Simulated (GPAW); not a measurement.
# GPAW run on As (P-1, 2 atoms in the cell): self-consistent single point

Computed with PBE, GPAW PAW datasets PBE (gpaw-data 1.0.1) (plane waves; GPAW).

Input:

```python
from ase import Atoms
from ase.units import GPa
from gpaw import GPAW, PW, FermiDirac

atoms = Atoms(['As', 'As'],
              cell=[[1.877410, 1.083923, 3.704337],
                    [-1.877410, 1.083923, 3.704337],
                    [0.000000, -2.167846, 3.704337]],
              scaled_positions=[[0.215781, 0.225457, 0.227062],
                                [0.784219, 0.774543, 0.772938]],
              pbc=True)

calc = GPAW(mode=PW(600),
            xc='PBE',
            kpts=(7, 7, 7),
            occupations=FermiDirac(0.1),
            nbands=-10,
            convergence={'density': 1e-05},
            symmetry={'symmorphic': False, 'tolerance': 0.0005},
            maxiter=120,
            txt='-')

atoms.calc = calc

energy = atoms.get_potential_energy()
print('Energy (eV):', round(energy, 6))
forces = atoms.get_forces()
print('Forces (eV/Ang):')
print(forces.round(5))
stress = atoms.get_stress()
print('Stress (GPa, Voigt):', (stress / GPa).round(4))
```

Log, with long lists cut:

```
Input parameters:
  convergence: {density: 1e-05}
  kpts: [7 7 7]
  maxiter: 120
  mode: {ecut: 600.0,
         name: pw}
  nbands: -10
  occupations: {fixmagmom: False,
                name: fermi-dirac,
                width: 0.1}
  symmetry: {symmorphic: False,
             tolerance: 0.0005}
  xc: PBE

species:
  As:
    name: Arsenic
    Z: 33.0
    valence: 5
    core: 28
    charge: 0.0
    file: As.PBE.gz

    # Using partial waves for As as LCAO basis

Reference energy: -123005.947200  # eV

Spin-paired calculation

Convergence criteria:
 Maximum [total energy] change in last 3 cyles: 0.0005 eV / valence electron
 Maximum integral of absolute [dens]ity change: 1e-05 electrons / valence electron
 Maximum integral of absolute [eigenst]ate change: 4e-08 eV^2 / valence electron
 Maximum number of scf [iter]ations: 120

Symmetries present (total): 2
Symmetries with fractional translations: 0
343 k-points: 7 x 7 x 7 Monkhorst-Pack grid
172 k-points in the irreducible part of the Brillouin zone
       k-points in crystal coordinates                weights
   0:     0.00000000    0.00000000    0.00000000          1/343
   1:     0.00000000    0.00000000    0.14285714          2/343
   2:     0.00000000    0.00000000    0.28571429          2/343
   [... 7 lines left out ...]
          ...
 171:     0.42857143    0.42857143    0.42857143          2/343

Wave functions: Plane wave expansion
  Cutoff energy: 600.000 eV
  Number of coefficients (min, max): 1492, 1533
  Pulay-stress correction: 0.000000 eV/Ang^3 (de/decut=0.000000)

Occupation numbers: Fermi-Dirac:
  width: 0.1000  # eV

Eigensolver

Densities:
  Coarse grid: 25*25*25 grid
  Fine grid: 50*50*50 grid
  Total Charge: 0.000000

Density mixing:
  Method: separate
  Backend: pulay
  Linear mixing parameter: 0.05
  old densities: 5
  Damping of long wavelength oscillations: 50

Hamiltonian:
  XC and Coulomb potentials evaluated on a 50*50*50 grid
  External potential:
    NoExternalPotential

XC parameters: PBE with 2 nearest neighbor stencil

Number of atoms: 2
Number of atomic orbitals: 8
Number of bands in calculation: 15
Number of valence electrons: 10
Bands to converge: occupied

Density initialized from atomic densities
  8 bands from LCAO basis set
  7 bands from random numbers

Atomic positions and initial magnetic moments

Positions:
   0 As    -0.018166   -0.013967    2.475608    ( 0.0000,  0.0000,  0.0000)
   1 As     0.018166    0.013967    8.637403    ( 0.0000,  0.0000,  0.0000)

Unit cell:
           periodic     x           y           z      points  spacing
  1. axis:    yes    1.877410    1.083923    3.704337    25     0.1248
  2. axis:    yes   -1.877410    1.083923    3.704337    25     0.1248
  3. axis:    yes    0.000000   -2.167846    3.704337    25     0.1248

  Lengths:   4.292047   4.292047   4.292047
  Angles:   51.878245  51.878245  51.878251

Effective grid spacing dv^(1/3) = 0.1425

     iter     time        total  log10-change:
                         energy   eigst   dens
iter:   1 --:--:--    -9.329148
iter:   2 --:--:--    -9.329187   -2.97  -1.11
iter:   3 --:--:--    -9.318023   -2.96  -1.14
iter:   4 --:--:--    -9.318292   -4.37  -2.07
iter:   5 --:--:--    -9.317520c  -4.69  -2.17
iter:   6 --:--:--    -9.317525c  -6.60  -2.77
iter:   7 --:--:--    -9.317499c  -5.96  -2.84
iter:   8 --:--:--    -9.317500c  -7.07  -3.45
iter:   9 --:--:--    -9.317501c  -7.65c -3.65
iter:  10 --:--:--    -9.317501c  -8.19c -3.78
iter:  11 --:--:--    -9.317501c -10.06c -4.82
iter:  12 --:--:--    -9.317501c -10.38c -4.90
iter:  13 --:--:--    -9.317501c -11.29c -5.10c

Converged after 13 iterations.

Dipole moment: (0.000000, 0.000000, -0.000000) |e|*Ang

Energy contributions relative to reference atoms: (reference = -123005.947200)

Kinetic:        +18.882641
Potential:      -18.532935
External:        +0.000000
XC:              -9.645413
Entropy (-ST):   -0.006292
Local:           -0.018649
SIC:             +0.000000
--------------------------
Free energy:     -9.320648
Extrapolated:    -9.317501

Showing only first 2 kpts
 Kpt  Band  Eigenvalues  Occupancy
  0     3      4.37752    2.00000
  0     4      4.65654    2.00000
  0     5      7.69035    0.00001
  0     6      8.98228    0.00000

  1     3      4.25678    2.00000
  1     4      4.44570    2.00000
  1     5      8.09833    0.00000
  1     6      9.00374    0.00000

Fermi level: 6.50182

No gap
No difference between direct/indirect transitions
Energy (eV): -9.317501

Forces in eV/Ang:
  0 As    0.22738    0.18040    0.64259
  1 As   -0.22738   -0.18040   -0.64259

Stress tensor:
    -0.017002     0.002927    -0.006366
     0.002927    -0.021707    -0.005010
    -0.006366    -0.005010    -0.014254
Stress (GPa, Voigt): [-2.724  -3.4779 -2.2838 -0.8027 -1.02    0.469 ]
```

The run converged in 13 iterations. GPAW prints stress with tension positive.

The starting cell comes from a database of computed structures (which also holds hypothetical and non-ambient phases and stackings), without a prior relaxation at this level. Its atoms were displaced at random from the sites of space group no. 166.
